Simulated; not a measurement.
The reference is HfN in the rock salt structure (space group Fm-3m, No. 225; relaxed with 0.1 eV smearing).

```
HfN
1.0
    0.00000     2.26306     2.26306
    2.26306     0.00000     2.26306
    2.26306     2.26306     0.00000
N Hf
1 1
Cartesian
  0.00000   0.00000   0.00000
  2.26306   2.26306   2.26306
```

Cartesian axes are those of the cell as printed.

All numbers come from Kohn–Sham DFT with the r2SCAN functional, run with PAW and 500 eV plane waves, scalar-relativistic without spin-orbit coupling, earlier PAW set.

For the base:

| Item | Value |
|---|---|
| Shortest interatomic distance | 2.263 Å |

One thing is altered: the cell is stretched by 4.07 % along x with no lateral relaxation, atoms relaxed at fixed cell.

### Question
How does this affect the stress?

### Answer
The stress (xx, yy, zz, yz, xz, xy; compression positive) comes out as (-19.5, -4.4, -4.4, 0.0, 0.0, 0.0) GPa.

### Question
What happens to the energy relative to the base?

### Answer
The energy rises by 31 meV/atom.

The stretched cell carries an imposed strain; the reference is unstrained. Whether these cells are dynamically stable was not tested. The final runs are not spin-polarised. An odd electron count without spin: HfN.
